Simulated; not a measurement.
```yaml
crystal:
  lattice:
    - [0.00000, 6.56713, 6.56713]
    - [6.56713, 0.00000, 6.56713]
    - [6.56713, 6.56713, 0.00000]
  atoms:
    - { symbol: Cd, position: [0.00464, 0.98607, 0.00464] }
    - { symbol: Cd, position: [0.00111, 0.99963, 0.49963] }
    - { symbol: Cd, position: [0.00464, 0.50464, 0.00464] }
    - { symbol: Cd, position: [0.00464, 0.50464, 0.48607] }
    - { symbol: Cd, position: [0.49963, 0.99963, 0.00111] }
    - { symbol: Cd, position: [0.49963, 0.99963, 0.49963] }
    - { symbol: Cd, position: [0.48607, 0.50464, 0.00464] }
    - { symbol: Cd, position: [0.49963, 0.50111, 0.49963] }
    - { symbol: Te, position: [0.12413, 0.12587, 0.12413] }
    - { symbol: Te, position: [0.12413, 0.12587, 0.62587] }
    - { symbol: Se, position: [0.12500, 0.62500, 0.12500] }
    - { symbol: Te, position: [0.12413, 0.62413, 0.62587] }
    - { symbol: Te, position: [0.62587, 0.12587, 0.12413] }
    - { symbol: Te, position: [0.62500, 0.12500, 0.62500] }
    - { symbol: Te, position: [0.62587, 0.62413, 0.12413] }
    - { symbol: Te, position: [0.62587, 0.62413, 0.62587] }
```

The mixing enthalpy is taken against the end members in the zinc blende type (which need not be the stable form of CdSe), relaxed in the same cell and mesh.

Method: PBE (plane waves to 420 eV, PAW). No spin–orbit coupling; with elements this heavy it can move edges by tenths of an eV. Its k-point mesh 4×4×4, Fermi–Dirac width 0.01 eV.

**Question.** Give the composition and order of this alloy cell, and its volume, bond lengths, mixing enthalpy and gap.

**Answer.** A 16-atom cell of Cd(Se,Te) started in the zinc blende structure, site fractions Se 0.125, Te 0.875, short-range order -0.14 in the first shell of the mixed sites (0 is random, a negative value favours unlike neighbours), space group F-43m at the end, an ordered arrangement that its symmetry holds.
```
Property                                                                                                Value
----------------------------------------------------------  -------------------------------------------------
volume per atom                                                                                      35.40 Å³
Cd–Te bonds                                                      2.860 Å on average, from 2.847 to 2.874 (28)
Cd–Se bonds                                                       2.738 Å on average, from 2.738 to 2.738 (4)
mixing enthalpy per site of the mixed sublattice                                                       13 meV
departure of the mean lattice parameter from Vegard's line  under 0.15 %, inside the noise of the relaxations
PBE gap over the mesh and listed points off it                                                        0.45 eV
```
